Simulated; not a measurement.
Chalcopyrite LiInTe2 was calculated with revPBE (PAW).

The input as run:

Input:
```yaml
crystal:
  lattice:
    - [-3.3514029771, 3.3514029771, 6.5555147244]
    - [3.3514029771, -3.3514029771, 6.5555147244]
    - [3.3514029771, 3.3514029771, -6.5555147244]
  atoms:
    - { symbol: Li, position: [0.0, 0.0, 0.0] }
    - { symbol: Li, position: [0.75, 0.25, 0.5] }
    - { symbol: In, position: [0.5, 0.5, 0.0] }
    - { symbol: In, position: [0.25, 0.75, 0.5] }
    - { symbol: Te, position: [0.875, 0.8790138575, 0.5040138575] }
    - { symbol: Te, position: [0.1209861425, 0.625, -0.0040138575] }
    - { symbol: Te, position: [0.375, 0.3709861425, 0.4959861425] }
    - { symbol: Te, position: [0.6290138575, 0.125, 1.0040138575] }
basis:
  ecutwfc: 520
  ecutrho_ratio: 4
  xc_grid: 2
kpoints:
  mp_grid: { grid: [8, 8, 8] }
hamiltonian:
  xc: revpbe
  dispersion: none
  pseudopotentials: { kind: paw }
scf:
  occupations: { method: fermi_dirac, width: 0.01 }
output:
  forces: true
  stress: true
  eigenvalues: true
relax:
  f_tol: 0.004
  escape_saddle: false
  max_steps: 80
  cell: { stress_tol: 0.02, fix: [volume] }
```

The run printed, among other lines:

```
Relaxation: its limit of steps is 80 (relax.max_steps)
Crystal: 8 atoms, lattice volume = 294.524 Å³
Basis set: ecut = 520 eV, 7873 PW (Γ), exchange–correlation on 128×128×128 points (8 copies of the dense FFT grid, shifted against one another)
Bands: 58, of which v1, the nominal top of the filled ones, is band 48 counted from 1 (47 counted from 0)
Symmetry: 8 space group operations
Space group: I-42d (ITA 122), of the structure as read, at distance tolerance 6.7e-5 Å
k-points: 59 of 512 (time reversal used)
Functional: x = revpbe(κ = 1.245, μ = 0.2195149727645171), c = pbe(β = 0.06672455060314922)
SCF iter   1: F=—  HF=-39568.548078 eV  |F-HF|=—  |Δ(HF+E_count)|=         —  Δρ=1.59e-3  dr2=6.19e-3
SCF iter   2: F=—  HF=-39568.544053 eV  |F-HF|=—  |Δ(HF+E_count)|=   4.03e-3  Δρ=5.93e-4  dr2=1.07e-3
  ...
SCF 1 converged in 7 iterations: F = -39568.545307 eV  dr2 = 2.07e-8
Crystal: 8 atoms, lattice volume = 294.524 Å³
Initial density: handed on by an earlier stage of this run
SCF 2 converged in 5 iterations: F = -39568.542511 eV  dr2 = 5.22e-7
  ...
Crystal: 8 atoms, lattice volume = 294.524 Å³
Basis set: ecut = 520 eV, 7897 PW (Γ), exchange–correlation on 128×128×128 points (8 copies of the dense FFT grid, shifted against one another)
SCF 4 converged in 5 iterations: F = -39568.554333 eV  dr2 = 7.81e-10
Crystal: 8 atoms, lattice volume = 294.524 Å³
SCF 5 converged in 5 iterations: F = -39568.554376 eV  dr2 = 4.23e-10
Crystal: 8 atoms, lattice volume = 294.524 Å³
SCF iter   4: F=—  HF=-39568.554376 eV  |F-HF|=—  |Δ(HF+E_count)|=   1.37e-6  Δρ=6.60e-8  dr2=1.32e-11
SCF iter   5: F=-39568.554376 eV  HF=-39568.554376 eV  |F-HF|=9.46e-11  |Δ(HF+E_count)|=  4.44e-10  Δρ=3.28e-8  dr2=3.85e-12
SCF 6 converged in 5 iterations: F = -39568.554376 eV  dr2 = 3.85e-12
SCF converged after 5 iterations
Free energy (F): -39568.554376 eV
Internal energy: -39568.554376 eV  (E = F + TS)
E sigma→0 (E₀):  -39568.554376 eV
Fermi energy:    4.672359 eV
--- Forces (eV/Å), atoms counted from 1 ---
  atom   1  Li     0.00000000     0.00000000    -0.00000000
  atom   2  Li     0.00000000    -0.00000000    -0.00000000
  atom   3  In    -0.00000000    -0.00000000    -0.00000000
  atom   4  In    -0.00000000     0.00000000     0.00000000
  atom   5  Te    -0.00004653    -0.00000000    -0.00000000
  atom   6  Te    -0.00000000     0.00004653     0.00000000
  atom   7  Te     0.00004653    -0.00000000    -0.00000000
  atom   8  Te     0.00000000    -0.00004653     0.00000000
--- Stress (GPa, compression-positive) ---
       -0.746770      -0.000000       0.000000
        0.000000      -0.746770      -0.000000
        0.000000      -0.000000      -0.753823
  P = ⅓ Tr σ = -0.7491 GPa (-7.491 kbar)
```

The cell is one volume of an energy–volume scan, off the minimum.

The PAW data were made under PBE.

Note: the cell is over a tenth larger than the published one (another phase or state, or a fault of the published cell, is possible).
